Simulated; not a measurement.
Worked example: zone-centre phonon calculation of Be₂B (Fm-3m, 3 atoms in the cell).

Computed with LDA (PW92), default PAW files made with PBE (plane waves).

```
Be2B
1.0
    0.00000     2.29374     2.29374
    2.29374     0.00000     2.29374
    2.29374     2.29374     0.00000
Be B
2 1
Direct
  0.75000   0.75000   0.75000
  0.25000   0.25000   0.25000
  0.00000   0.00000   0.00000
```

Reference input (self-consistent single point, DFT, LDA (PW92), plane waves, default PAW files made with PBE): basis.ecutwfc = 420 eV; kpoints.mp_grid.grid = 12 12 12; hamiltonian.xc = lda; hamiltonian.pseudopotentials = {kind: paw} (the program's default PAW files); scf.occupations.method = fermi_dirac; scf.occupations.width = 0.1 eV. This run's input differs from it in these lines:

Input:
```diff
@@ -10,3 +10,3 @@
 basis:
-  ecutwfc: 420.0 eV
+  ecutwfc: 250.0 eV
 kpoints:
@@ -18,6 +18,4 @@
   occupations: { method: fermi_dirac, width: 0.1 eV }
-output:
-  forces: true
-  eigenvalues: true
-  stress: true
+phonons:
+  method: dfpt
```

Log, with long lists cut:

```
SCF iter   1: F=—  HF=-325.850712 eV  |F-HF|=—  |Δ(HF+E_count)|=         —  Δρ=5.27e-3  dr2=4.55e-3  ethr=1.77e-3  ⟨swp⟩=5.0  Hψ=9690  notcnv=0
all-band conjugate gradients solve this SCF's bands
preconditioner: auto → none
SCF iter   2: F=—  HF=-325.849815 eV  |F-HF|=—  |Δ(HF+E_count)|=   8.97e-4  Δρ=2.26e-3  dr2=2.35e-4  ethr=6.50e-5  ⟨swp⟩=1.1  Hψ=2618  notcnv=0
SCF iter   3: F=—  HF=-325.850015 eV  |F-HF|=—  |Δ(HF+E_count)|=   2.00e-4  Δρ=9.71e-4  dr2=4.42e-5  ethr=3.35e-6  ⟨swp⟩=1.0  Hψ=1303  notcnv=0
SCF iter   4: F=—  HF=-325.850061 eV  |F-HF|=—  |Δ(HF+E_count)|=   4.57e-5  Δρ=8.86e-6  dr2=9.14e-9  ethr=6.31e-7  ⟨swp⟩=1.0  Hψ=1303  notcnv=0
SCF iter   5: F=—  HF=-325.850061 eV  |F-HF|=—  |Δ(HF+E_count)|=   2.22e-7  Δρ=1.33e-6  dr2=1.59e-10  ethr=1.31e-10  ⟨swp⟩=2.1  Hψ=1892  notcnv=0
SCF iter   6: F=-325.850061 eV  HF=-325.850061 eV  |F-HF|=2.27e-13  |Δ(HF+E_count)|=  5.63e-12  Δρ=9.96e-8  dr2=7.52e-13  ethr=1.00e-12  ⟨swp⟩=5.0  Hψ=4182  notcnv=0
SCF 1 converged in 6 iterations: F = -325.850061 eV  dr2 = 7.52e-13
DFPT response loops at Γ: preconditioner auto → Kerker (q_TF=auto, 2.220 Å⁻¹) (partly filled bands, converged f_vac=0.000) …
Free energy (F): -325.850061 eV
Internal energy: -325.824905 eV  (E = F + TS)
E sigma→0 (E₀):  -325.837483 eV
Entropy (-TS):   -0.025157 eV (-8.386 meV/atom)
Fermi energy:    6.607326 eV
--- Phonons (Γ-DFPT): 2 representative perturbations + reference, on 163 of 1728 k-points (Σ response iterations 6) ---
  k mesh reduced under 8 symmetry operations, with k and −k counted as one. Each operation leaves every solved displacement unchanged or reverses it
  ASR residual: 3.391e-6 → 0.000e0 eV/Å²; symmetrization residual: 1.726e-8 eV/Å²
  ASR residual per site (eV/Å²): 3.39e-6 3.39e-6 1.28e-6
  Γ frequencies (cm⁻¹): 0.00 0.00 0.00 454.71 454.71 454.71 662.55 662.55 662.55
  non-analytic LO–TO correction: not included (Born effective charges unavailable; polar crystals: no LO–TO splitting at Γ)
```

The run converged in 6 iterations. 

Summary of the result:
```
Item                                                                                      Value
--------------------------------------------------------  -------------------------------------
Free energy E − TS (on the zero of these files)                                    -325.8501 eV
Fermi level (on the code's own zero)                                                    6.61 eV
Zone-centre frequencies (cm⁻¹; negative means imaginary)  0, 0, 0, 455, 455, 455, 663, 663, 663
```

The starting cell comes from a database of computed structures (which also holds hypothetical and non-ambient phases and stackings), without a prior relaxation at this level. Its lattice was rescaled by up to half a per cent. The cutoff lies below the one recommended for these files.
